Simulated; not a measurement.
Defect migration in wurtzite BeO: O vacancy, charge state +2. All values below come from PBE, PAW (plane waves to 420 eV).

Cell of 72 host sites held at the relaxed PBE lattice; the Γ point alone; Fermi-Dirac width 0.01 eV, spin-restricted; finite-size errors left in. Energies are static. The charge state is imposed; whether it is stable for some Fermi level was not computed. Forms of the defect that were not tried may lie lower.

Barriers: single points on a 2×2×2 k-point mesh shifted by half a step along c at the bands' geometries (they differ from the bands' own by up to 0.14 eV, and are uncertain by about as much).

The step: one O atom jumps into the vacancy from a nearby O site. Atoms about the jump, Cartesian Å from the middle of the jump, before and after:

```csv
atom,x0,y0,z0,x1,y1,z1
O1,-0.68,0.39,-1.11,0.68,-0.39,1.11
Be2,0.68,-0.39,-1.11,1.00,-0.58,-0.41
Be3,-1.00,0.58,1.79,-0.68,0.39,1.64
Be4,-2.04,-0.40,-0.58,-2.35,-0.58,-0.41
Be5,-0.67,1.96,-0.58,-0.68,2.33,-0.41
O6,-2.02,-0.39,1.11,-2.03,-0.39,1.11
O7,-0.67,1.94,1.11,-0.68,1.95,1.11
O8,0.68,-1.96,-1.11,0.67,-1.94,-1.08
O9,2.03,0.39,-1.11,2.02,0.39,-1.08
Be10,0.68,-2.33,1.79,0.67,-1.99,1.67
Be11,2.36,0.58,1.79,2.06,0.42,1.67
O12,-0.67,-2.73,1.11,-0.68,-2.74,1.12
Be13,-0.69,-2.74,-0.58,-0.68,-2.75,-0.54
O14,2.03,1.94,1.11,2.04,1.96,1.12
Be15,2.03,1.96,-0.58,2.05,1.96,-0.54
O16,-0.68,0.39,3.31,-0.68,0.39,3.35
O17,-2.03,-1.96,-1.08,-2.03,-1.94,-1.08
O18,0.68,2.74,-1.08,0.67,2.73,-1.08
Be19,-2.04,-1.96,1.66,-2.02,-1.99,1.67
Be20,0.68,2.75,1.66,0.71,2.75,1.67
O21,2.02,-2.73,1.11,2.03,-2.74,1.10
O22,3.37,-0.39,1.11,3.39,-0.39,1.10
Be23,2.04,-2.74,-0.58,2.03,-2.74,-0.56
Be24,0.68,-0.39,3.84,0.72,-0.42,3.80
Be25,3.39,-0.40,-0.58,3.39,-0.39,-0.56
O26,-3.39,0.39,-1.08,-3.37,0.39,-1.08
O27,-2.03,2.74,-1.08,-2.02,2.73,-1.08
Be28,-0.72,0.42,-2.81,-0.68,0.39,-3.31
O29,0.68,-1.96,3.31,0.68,-1.96,3.31
O30,2.03,0.39,3.31,2.04,0.39,3.31
O31,0.68,-0.39,-3.26,0.68,-0.39,-3.31
Be32,-3.39,0.39,1.64,-3.41,0.42,1.67
Be33,0.68,-2.01,-2.81,0.67,-1.96,-2.78
Be34,-2.03,2.74,1.64,-2.07,2.75,1.67
Be35,2.08,0.42,-2.81,2.04,0.40,-2.78
Be36,-3.39,1.96,-0.58,-3.40,1.96,-0.54
```

Q: Where do these atoms stand at the saddle point, and how high is it?

A: 
| atom | x | y | z |
|---|---|---|---|
| O1 | -0.01 | 0.00 | 0.29 |
| Be2 | 0.91 | -0.53 | -0.71 |
| Be3 | -0.84 | 0.48 | 1.51 |
| Be4 | -2.18 | -0.54 | -0.38 |
| Be5 | -0.63 | 2.16 | -0.38 |
| O6 | -2.20 | -0.40 | 1.20 |
| O7 | -0.75 | 2.10 | 1.20 |
| O8 | 0.73 | -2.02 | -1.15 |
| O9 | 2.12 | 0.38 | -1.15 |
| Be10 | 0.63 | -2.21 | 1.73 |
| Be11 | 2.23 | 0.56 | 1.73 |
| O12 | -0.71 | -2.73 | 1.12 |
| Be13 | -0.65 | -2.74 | -0.56 |
| O14 | 2.01 | 1.97 | 1.12 |
| Be15 | 2.05 | 1.94 | -0.56 |
| O16 | -0.68 | 0.39 | 3.28 |
| O17 | -2.00 | -1.95 | -1.07 |
| O18 | 0.69 | 2.71 | -1.07 |
| Be19 | -2.08 | -1.96 | 1.69 |
| Be20 | 0.66 | 2.78 | 1.69 |
| O21 | 1.98 | -2.69 | 1.11 |
| O22 | 3.32 | -0.37 | 1.11 |
| Be23 | 2.06 | -2.77 | -0.58 |
| Be24 | 0.69 | -0.40 | 3.77 |
| Be25 | 3.43 | -0.40 | -0.58 |
| O26 | -3.31 | 0.37 | -1.06 |
| O27 | -1.98 | 2.68 | -1.06 |
| Be28 | -0.66 | 0.38 | -3.27 |
| O29 | 0.66 | -1.95 | 3.29 |
| O30 | 2.02 | 0.40 | 3.29 |
| O31 | 0.69 | -0.40 | -3.32 |
| Be32 | -3.46 | 0.42 | 1.70 |
| Be33 | 0.69 | -2.00 | -2.80 |
| Be34 | -2.10 | 2.78 | 1.70 |
| Be35 | 2.08 | 0.40 | -2.80 |
| Be36 | -3.37 | 1.95 | -0.54 |
It lies 2.16 eV above the start and 2.16 eV above the end. The saddle point's order was not checked, and it lies on a symmetry element of the cell, where a band can be held.
